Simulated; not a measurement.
## rock-salt ZrC (1 1 1) on alpha cristobalite (1 0 1) (film strained to the substrate, started from cuts of the bulks and a machine-learned relaxation; slabs O52Si24 and C36Zr36, which can lie off the formulas)

A periodic stack without vacuum, rock-salt ZrC (1 1 1) on alpha cristobalite (1 0 1) (film strained to the substrate, started from cuts of the bulks and a machine-learned relaxation; slabs O52Si24 and C36Zr36, which can lie off the formulas): substrate slab O52Si24, film C36Zr36, surface cells [[-1, 1], [-1, -1]] and [[3, -3], [0, 3]], film strained by +0.9 and +1.8 %, outermost planes O/O and C/Zr as cut, which need not be the usual terminations and can put a slab off its formula.

The start was prepared with a machine-learned potential, and the result is one local minimum, with the in-plane cell held and forces under 0.04 eV/Å; the film can end far from its bulk form.

The numbers are results of PBE (plane waves to 420 eV, PAW), not measurements. Spin–orbit coupling is left out; the runs are not spin-polarised; PBE gaps are too small against experiment. Its k-point mesh 3×3×1, Fermi–Dirac width 0.05 eV.

```
Property                                                                                   Result
--------------------------------------------------------------------------------  ---------------
interface area                                                                            88.8 Å²
period                                                                                    24.78 Å
heights between the nearest atoms of the two slabs at the two interfaces          0.21 and 1.37 Å
O–Zr contacts across the interfaces within 1.22 times the sum of covalent radii   10, mean 2.38 Å
C–O contacts across the interfaces within 1.22 times the sum of covalent radii     4, mean 1.38 Å
Si–Zr contacts across the interfaces within 1.22 times the sum of covalent radii   3, mean 3.45 Å
```

```
CELL_PARAMETERS angstrom
     10.10290    -0.00049    -0.02221
     -4.98736     8.78416     0.19113
      5.17231    -3.51108    24.70317
ATOMIC_POSITIONS crystal
  O  0.78203 0.45963 0.02943
  O  0.34342 0.05445 0.02469
  O  0.34050 0.40640 0.02411
  O  0.74670 0.89354 0.04729
  Si 0.17856 0.69274 0.11532
  Si 0.62043 0.20395 0.14281
  Si 0.62144 0.64527 0.14785
  Si 0.08913 0.16612 0.14464
  Si 0.83476 0.50559 0.09003
  Si 0.31581 0.03657 0.08956
  Si 0.74822 0.96451 0.11047
  Si 0.32367 0.46751 0.08892
  O  0.28668 0.61024 0.09470
  O  0.64492 0.05345 0.12863
  O  0.02571 0.59945 0.08250
  O  0.47009 0.16738 0.11561
  O  0.54749 0.59963 0.20842
  O  0.08554 0.18498 0.20906
  O  0.77181 0.35112 0.11842
  O  0.28011 0.86473 0.09719
  O  0.91936 0.08701 0.12690
  O  0.49179 0.53130 0.10753
  O  0.12942 0.69321 0.17920
  O  0.58766 0.24916 0.20709
  O  0.67142 0.82416 0.14785
  O  0.18975 0.33495 0.12357
  O  0.77203 0.61940 0.12702
  O  0.16729 0.05732 0.11689
  Si 0.91816 0.87186 0.29998
  Si 0.39332 0.38901 0.32667
  Si 0.40705 0.87793 0.29723
  Si 0.90513 0.40365 0.30082
  Si 0.58297 0.68782 0.26933
  Si 0.08289 0.21299 0.27423
  Si 0.57724 0.21663 0.26836
  Si 0.10362 0.70222 0.24484
  O  0.05612 0.83680 0.26778
  O  0.51374 0.31960 0.31212
  O  0.76604 0.75960 0.26997
  O  0.25456 0.28057 0.28966
  O  0.35930 0.89977 0.36169
  O  0.87603 0.47709 0.36186
  O  0.48159 0.56487 0.31215
  O  0.96896 0.05119 0.29859
  O  0.74702 0.26128 0.28076
  O  0.26017 0.74359 0.26759
  O  0.88118 0.83109 0.36127
  O  0.32855 0.39119 0.39008
  O  0.46481 0.03538 0.27184
  O  0.97086 0.53454 0.26027
  O  0.54162 0.82808 0.28349
  O  0.02471 0.33890 0.29902
  Si 0.74810 0.12933 0.44869
  Si 0.19426 0.66098 0.47749
  Si 0.19820 0.08793 0.47696
  Si 0.68081 0.61489 0.48371
  Si 0.41366 0.95316 0.42206
  Si 0.89237 0.47083 0.42369
  Si 0.33017 0.43013 0.45579
  Si 0.89911 0.91096 0.42347
  O  0.85675 0.04906 0.43300
  O  0.23927 0.52863 0.48162
  O  0.60024 0.04051 0.41522
  O  0.06745 0.59052 0.43465
  O  0.10382 0.01392 0.53281
  O  0.66334 0.63728 0.55071
  O  0.34897 0.80307 0.45273
  O  0.85501 0.30083 0.43208
  O  0.50906 0.52745 0.46723
  O  0.07736 0.98403 0.43245
  O  0.68174 0.12265 0.51259
  O  0.10771 0.71266 0.53258
  O  0.24131 0.26791 0.48132
  O  0.78091 0.78176 0.46268
  O  0.35368 0.07256 0.45534
  O  0.76643 0.51130 0.46314
  C  0.12302 0.81851 0.57937
  C  0.12225 0.97191 0.57898
  C  0.82209 0.28912 0.59000
  C  0.38052 0.71108 0.60441
  C  0.26574 0.97264 0.58671
  C  0.37919 0.37135 0.60485
  C  0.74843 0.70910 0.59142
  C  0.71138 0.04073 0.59257
  C  0.74311 0.14900 0.55928
  C  0.79276 0.29694 0.70193
  C  0.79667 0.62623 0.69747
  C  0.79842 0.97030 0.69777
  C  0.11881 0.29186 0.69752
  C  0.11984 0.62583 0.69810
  C  0.12845 0.96638 0.70322
  C  0.46390 0.29662 0.69844
  C  0.46092 0.62888 0.69963
  C  0.46459 0.96892 0.69914
  C  0.53468 0.89020 0.80900
  C  0.53665 0.22575 0.81009
  C  0.53468 0.55720 0.80913
  C  0.86713 0.88980 0.80893
  C  0.86761 0.22422 0.80963
  C  0.86710 0.55724 0.81016
  C  0.20193 0.88949 0.80915
  C  0.20300 0.22544 0.80868
  C  0.20245 0.55826 0.80916
  C  0.27428 0.48544 0.92144
  C  0.27416 0.81617 0.92145
  C  0.27407 0.15017 0.92115
  C  0.60837 0.48576 0.92420
  C  0.60990 0.81798 0.92311
  C  0.60854 0.15257 0.92277
  C  0.94365 0.48483 0.91923
  C  0.93950 0.81801 0.92256
  C  0.94290 0.15236 0.91975
  Zr 0.91648 0.49695 0.65101
  Zr 0.91516 0.82836 0.64679
  Zr 0.91164 0.16557 0.64957
  Zr 0.26966 0.50905 0.64737
  Zr 0.25770 0.83145 0.64865
  Zr 0.25762 0.17459 0.64826
  Zr 0.57817 0.50221 0.64687
  Zr 0.58648 0.83959 0.64430
  Zr 0.59284 0.17123 0.65185
  Zr 0.66362 0.09360 0.75664
  Zr 0.66274 0.42880 0.75630
  Zr 0.66224 0.76097 0.75586
  Zr 0.99778 0.09317 0.75450
  Zr 0.99895 0.42757 0.75499
  Zr 0.99807 0.76296 0.75501
  Zr 0.32894 0.09385 0.75519
  Zr 0.33139 0.42997 0.75700
  Zr 0.33351 0.76172 0.75610
  Zr 0.40675 0.68688 0.86227
  Zr 0.40654 0.02070 0.86124
  Zr 0.40629 0.35207 0.86156
  Zr 0.73997 0.68859 0.86278
  Zr 0.74162 0.02029 0.86215
  Zr 0.73884 0.35276 0.86157
  Zr 0.07295 0.68715 0.86086
  Zr 0.07214 0.02073 0.86246
  Zr 0.07174 0.35098 0.86137
  Zr 0.14986 0.27949 0.96557
  Zr 0.14316 0.60920 0.96719
  Zr 0.15291 0.94382 0.96578
  Zr 0.47180 0.27299 0.96771
  Zr 0.47514 0.60462 0.96593
  Zr 0.47937 0.94673 0.96543
  Zr 0.81915 0.28134 0.96600
  Zr 0.82029 0.60800 0.96620
  Zr 0.81544 0.94827 0.96884
```
